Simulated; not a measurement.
For TiO2 (C2/m, No. 12, 12 atoms in the cell; start mp-554278; the bronze-type phase TiO2(B), not rutile or anatase), PBEsol (plane waves, PAW) gives:

- cohesive energy: 7.34 eV/atom
- band gap: 2.81 eV

### Question
What does r²SCAN (PAW) give for the same quantities?

### Answer

- cohesive energy: 6.78 eV/atom (drops by 0.56 eV/atom)
- band gap: 3.21 eV (goes up by 0.40 eV)

Changes are worked out from the printed values.

Unless a cell is named, each level is at its own relaxed cell (PBEsol 11.81, r²SCAN 11.90 Å³/atom).

Density-functional gaps are differences of (generalised) Kohn–Sham levels.

Caveats: the relaxation could not lower the start's symmetry, so the cell can be a saddle point above a distorted one (PBEsol, r²SCAN). The program's density-functional and Hartree–Fock values are scalar-relativistic unless marked +SOC, with PAW data made under PBE.

Cohesive energies are against free atoms. At both levels the Ti atom is in a quintet state (moment 4 μB), whereas the real atom's ground state is a triplet (3d² 4s²).
